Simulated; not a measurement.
TiAl: response to strain

Base system: TiAl (space group P4/mmm, No. 123).

```
CELL_PARAMETERS angstrom
      2.82426     0.00000     0.00000
      0.00000     2.82426     0.00000
      0.00000     0.00000     4.07079
ATOMIC_POSITIONS crystal
  Al 0.50000 0.50000 0.50000
  Ti 0.00000 0.00000 0.00000
```

Cartesian axes are those of the cell as printed.

Strains are applied to the cell and any free atomic positions relax; under biaxial strain the out-of-plane vector relaxes too; under stress the whole cell relaxes.

Computed with DFT with PBE, PAW potentials and a 420 eV plane-wave cutoff, no spin-orbit coupling.

Notes on the quantities. energy relative to the base: free energy F; pressure: mean of the normal stresses, compression positive.

```csv
variant,volume per atom,energy relative to the base,pressure
base,16.24 Å³,0 meV/atom,0.0 GPa
"biaxial strain −3.85 %, plane normal [001], relaxed out of plane",15.57 Å³,–,5.1 GPa
"biaxial strain −3.00 %, plane normal [001], relaxed out of plane",15.72 Å³,–,3.9 GPa
isotropic strain −5.95 %,13.51 Å³,+0.219 eV/atom,29.8 GPa
isotropic strain −4.80 %,14.01 Å³,___,___
isotropic strain +1.02 %,16.74 Å³,+5.2 meV/atom,-3.3 GPa
isotropic strain +2.84 %,17.66 Å³,+38 meV/atom,-8.1 GPa
uniaxial strain ε_yy = +5.87 %,17.19 Å³,+30 meV/atom,-5.6 GPa
"uniaxial stress, 2 GPa tension along z",16.33 Å³,+1.6 meV/atom,–
"uniaxial stress, 3 GPa tension along x",16.38 Å³,+3.2 meV/atom,–
```

**Question.** What belongs in the blanks?

**Answer.** 
- isotropic strain −4.80 %, energy relative to the base: +137 meV/atom
- isotropic strain −4.80 %, pressure: 22.3 GPa

Without a gap, meshes like the base's 16×16×12 leave anisotropic stresses uncertain by several tenths of a GPa, and small strain energies with them. Beyond what the load breaks, stability against distortions was not tested. The final runs are not spin-polarised.
